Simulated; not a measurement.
Double-walled tube, (5,5) carbon inside (10,10) carbon

All values below come from PBE+D3(BJ) (plane waves to 420 eV, PAW). Mesh 1×1×30. No spin polarisation. Isolated but for its images some 11 Å away. An idealised model. Both parts share one period, which costs next to no strain, since armchair carbon tubes have almost the same period. It keeps the symmetry and period of its start, so it need not be a minimum against all distortions.

```
Item                                                                                                                 Value
--------------------------------------------------------------------  ----------------------------------------------------
period along the axis (60 atoms)                                                                                   2.465 Å
largest distance between nuclei across the axis                                                                    13.64 Å
interaction energy of the frozen inner and outer parts                                                         -0.564 eV/Å
PBE gap                                                                                               none (under 0.01 eV)
crossings of the Fermi level between Γ and the zone edge (49 points)  4, each for both spins (ideal conductance 4 × 2e²/h)
work function (PBE)                                                                                                4.27 eV
```

```
CELL_PARAMETERS angstrom
     25.00000     0.00000     0.00000
      0.00000    25.00000     0.00000
      0.00000     0.00000     2.46476
ATOMIC_POSITIONS crystal
  C  0.63434 0.52854 0.50000
  C  0.62551 0.55590 0.00000
  C  0.59195 0.60210 0.00000
  C  0.56866 0.61894 0.50000
  C  0.51437 0.63658 0.50000
  C  0.48562 0.63665 0.00000
  C  0.43132 0.61900 0.00000
  C  0.40810 0.60205 0.50000
  C  0.37454 0.55587 0.50000
  C  0.36560 0.52855 0.00000
  C  0.36560 0.47145 0.00000
  C  0.37454 0.44413 0.50000
  C  0.40810 0.39795 0.50000
  C  0.43132 0.38100 0.00000
  C  0.48562 0.36335 0.00000
  C  0.51437 0.36342 0.50000
  C  0.56866 0.38106 0.50000
  C  0.59195 0.39790 0.00000
  C  0.62551 0.44410 0.00000
  C  0.63434 0.47146 0.50000
  C  0.77167 0.52850 0.50000
  C  0.76705 0.55669 0.00000
  C  0.74896 0.61074 0.00000
  C  0.73582 0.63611 0.50000
  C  0.70231 0.68222 0.50000
  C  0.68225 0.70256 0.00000
  C  0.63643 0.73646 0.00000
  C  0.61106 0.74956 0.50000
  C  0.55684 0.76718 0.50000
  C  0.52861 0.77150 0.00000
  C  0.47161 0.77101 0.00000
  C  0.44343 0.76634 0.50000
  C  0.38922 0.74873 0.50000
  C  0.36368 0.73593 0.00000
  C  0.31727 0.70283 0.00000
  C  0.29697 0.68274 0.50000
  C  0.26347 0.63662 0.50000
  C  0.25063 0.61111 0.00000
  C  0.23349 0.55675 0.00000
  C  0.22921 0.52850 0.50000
  C  0.22921 0.47150 0.50000
  C  0.23349 0.44325 0.00000
  C  0.25063 0.38889 0.00000
  C  0.26347 0.36338 0.50000
  C  0.29697 0.31726 0.50000
  C  0.31727 0.29717 0.00000
  C  0.36368 0.26407 0.00000
  C  0.38922 0.25127 0.50000
  C  0.44343 0.23366 0.50000
  C  0.47161 0.22899 0.00000
  C  0.52861 0.22850 0.00000
  C  0.55684 0.23282 0.50000
  C  0.61106 0.25044 0.50000
  C  0.63643 0.26354 0.00000
  C  0.68225 0.29744 0.00000
  C  0.70231 0.31778 0.50000
  C  0.73582 0.36389 0.50000
  C  0.74896 0.38926 0.00000
  C  0.76705 0.44331 0.00000
  C  0.77167 0.47150 0.50000
```
